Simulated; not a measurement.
Run on GaSe (P6_3/mmc, 8 atoms in the cell): zone-centre phonon calculation.

Method: PBE, PAW files (plane waves).

```
CELL_PARAMETERS angstrom
      3.79294     0.00000     0.00000
     -1.89647     3.28478     0.00000
      0.00000     0.00000    16.61485
ATOMIC_POSITIONS crystal
  Ga 0.33333 0.66667 0.17614
  Ga 0.66667 0.33333 0.82386
  Ga 0.66667 0.33333 0.67614
  Ga 0.33333 0.66667 0.32386
  Se 0.33333 0.66667 0.60613
  Se 0.66667 0.33333 0.39387
  Se 0.66667 0.33333 0.10613
  Se 0.33333 0.66667 0.89387
```

Reference input (self-consistent single point, DFT, PBE, plane waves, PAW files): basis.ecutwfc = 420 eV; kpoints.mp_grid.grid = 5 5 1; hamiltonian.xc = pbe; hamiltonian.pseudopotentials = {kind: paw} (the program's default PAW files); scf.occupations.method = fixed. This run's input differs from it in these lines:

```diff
@@ -23,6 +23,6 @@
   occupations: { method: fixed }
-output:
-  forces: true
-  eigenvalues: true
-  stress: true
+phonons:
+  method: dfpt
+  dielectric: true
+  rigid_motions: translations
```

Output, abridged:

```
SCF iter   1: F=—  HF=-37018.827925 eV  |F-HF|=—  |Δ(HF+E_count)|=         —  Δρ=6.42e-2  dr2=2.94e1  ethr=3.10e-3  ⟨swp⟩=4.9  Hψ=1943  notcnv=0  defer=84
all-band conjugate gradients solve this SCF's bands
preconditioner: auto → Resta (q_TF=auto, 2.477 Å⁻¹)
SCF iter   2: F=—  HF=-37013.570682 eV  |F-HF|=—  |Δ(HF+E_count)|=    5.26e0  Δρ=2.44e-2  dr2=9.24e-1  ethr=3.10e-3  ⟨swp⟩=3.9  Hψ=1171  notcnv=0  defer=82
   [... lines left out ...]
SCF iter  10: F=—  HF=-37013.092902 eV  |F-HF|=—  |Δ(HF+E_count)|=   1.62e-5  Δρ=2.70e-6  dr2=1.67e-8  ethr=6.32e-10  ⟨swp⟩=2.0  Hψ=776  notcnv=0  defer=70
SCF iter  11: F=—  HF=-37013.092902 eV  |F-HF|=—  |Δ(HF+E_count)|=   7.26e-8  Δρ=5.77e-7  dr2=1.25e-9  ethr=1.44e-11  ⟨swp⟩=2.3  Hψ=725  notcnv=0  defer=70
SCF iter  12: F=—  HF=-37013.092902 eV  |F-HF|=—  |Δ(HF+E_count)|=   3.73e-9  Δρ=1.68e-7  dr2=7.91e-11  ethr=1.00e-12  ⟨swp⟩=12.1  Hψ=4393  notcnv=0
SCF iter  13: F=-37013.092902 eV  HF=-37013.092902 eV  |F-HF|=8.73e-11  |Δ(HF+E_count)|=  7.28e-11  Δρ=1.48e-7  dr2=3.43e-11  ethr=1.00e-12  ⟨swp⟩=6.0  Hψ=3051  notcnv=0
SCF 1 converged in 13 iterations: F = -37013.092902 eV  dr2 = 3.43e-11
DFPT response loops at q = (0, 0, 0) (fractional): preconditioner auto → Resta (q_TF=auto, 2.477 Å⁻¹)  ε∞=7.8 (no band partly filled) …
DFPT response loops at Γ: preconditioner auto → Resta (q_TF=auto, 2.477 Å⁻¹)  ε∞=7.8 (no band partly filled) …
── the response to a field inside a basis, on 14×14×4 k-points: an SCF that follows is theirs, and a resumed run solves both again ──
Crystal: 8 atoms, lattice volume = 207.004 Å³
   [... lines left out ...]
WARN: field response: inside a basis, on 14×14×4 points, no mesh in reach settles it …
Free energy (F): -37013.092902 eV
Fermi energy:    6.351654 eV
   [... lines left out ...]
         11.65      2             0.0000
         24.79      1             0.0000
         53.96      2             0.0000
   [... 12 lines left out ...]
  optical modes at Γ + LO–TO along q̂ = [0.0000, 0.0000, 1.0000]:
      ω (cm⁻¹)  modes    IR ((D/Å)²/amu)
         11.65      2             0.0000
         24.79      1             0.0000
         53.96      2             0.0000
   [... 11 lines left out ...]
```

The ground state converged in 13 iterations; with the second SCF, for the field response, the run took 19.

Summary of the result:
Free energy E − TS (on the zero of these files): -37013.0929 eV
Top of the valence band (on the code's own zero): 6.35 eV
Gap on the k-point mesh: 0.98 eV
Zone-centre frequencies (cm⁻¹; negative means imaginary): 0, 0, 0, 12, 12, 25, 54, 54, 55, 55, 123, 127, 200, 200, 200, 200, 206, 206, 206, 206, 231, 237, 298, 298
ε∞ on the field response's 14×14×4 k-points, which do not settle it (xx, yy, zz): 7.94, 7.94, 5.66
Born charges at this mesh (mean of the diagonal, e): Ga 1.76, Ga 1.76, Ga 1.76, Ga 1.76, Se -1.76, Se -1.76, Se -1.76, Se -1.76

The starting cell comes from a database of computed structures (which also holds hypothetical and non-ambient phases and stackings), without a prior relaxation at this level. Its lattice was rescaled by a random factor within 2.5 % of one. The frequencies listed for the zone centre hold no LO-TO term.

Cost on one core of a shared machine: roughly 10 min.

Keys are those of the program.
